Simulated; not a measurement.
A computed series for CdSe: response to strain

Consider CdSe in the zinc blende structure (space group F-43m, No. 216; a = 6.1964 Å). Axes: x, y, z lie along the cube axes.

Strains are applied to the cell and any free atomic positions relax; under biaxial strain the out-of-plane vector relaxes too.

Levels (PAW, earlier PAW set): PBE (420 eV, no SOC); r2SCAN (500 eV, scalar-relativistic without spin-orbit coupling).

The base cell above is that of PBE; each level relaxes its own structures.

```json
[
 {"case": "biaxial strain −2.06 %, plane normal [001], relaxed out of plane", "band gap, PBE": "0.46 eV", "band gap, r2SCAN": "?"},
 {"case": "biaxial strain −2.42 %, plane normal [110], relaxed out of plane", "band gap, PBE": "0.46 eV", "band gap, r2SCAN": "?"},
 {"case": "biaxial strain +0.57 %, plane normal [110], relaxed out of plane", "band gap, PBE": "0.45 eV", "band gap, r2SCAN": "0.99 eV"},
 {"case": "biaxial strain +0.71 %, plane normal [110], relaxed out of plane", "band gap, PBE": "0.44 eV", "band gap, r2SCAN": "0.98 eV"},
 {"case": "biaxial strain +0.36 %, plane normal [111], relaxed out of plane", "band gap, PBE": "0.47 eV", "band gap, r2SCAN": "1.01 eV"},
 {"case": "isotropic strain −3.15 %", "band gap, PBE": "0.69 eV", "band gap, r2SCAN": "?"},
 {"case": "isotropic strain −1.38 %", "band gap, PBE": "0.58 eV", "band gap, r2SCAN": "1.13 eV"},
 {"case": "isotropic strain −0.61 %", "band gap, PBE": "0.53 eV", "band gap, r2SCAN": "1.07 eV"},
 {"case": "uniaxial strain ε_xx = +0.28 %", "band gap, PBE": "0.48 eV", "band gap, r2SCAN": "?"},
 {"case": "tensor shear ε_xy = +0.60 %", "band gap, PBE": "0.47 eV", "band gap, r2SCAN": "?"},
 {"case": "strain tensor (xx, yy, zz, yz, xz, xy) = (+1.33, −3.29, +1.06, +0.62, +0.03, +0.10) %", "band gap, PBE": "0.42 eV", "band gap, r2SCAN": "?"},
 {"case": "tensor shear ε_xz = +1.27 %", "band gap, PBE": "0.44 eV", "band gap, r2SCAN": "0.97 eV"}
]
```

Complete the table.


- biaxial strain −2.06 %, plane normal [001], relaxed out of plane, band gap, r2SCAN: 1.00 eV
- biaxial strain −2.42 %, plane normal [110], relaxed out of plane, band gap, r2SCAN: 0.98 eV
- isotropic strain −3.15 %, band gap, r2SCAN: 1.24 eV
- uniaxial strain ε_xx = +0.28 %, band gap, r2SCAN: 1.02 eV
- tensor shear ε_xy = +0.60 %, band gap, r2SCAN: 1.01 eV
- strain tensor (xx, yy, zz, yz, xz, xy) = (+1.33, −3.29, +1.06, +0.62, +0.03, +0.10) %, band gap, r2SCAN: 0.96 eV

PBE lies below r2SCAN in every row, by 0.52 eV to 0.55 eV. Near ties aside, they put the cases in the same order.

A biaxial case was relaxed in a doubled cell and then solved in the primitive one. No phonon test of stability was made.
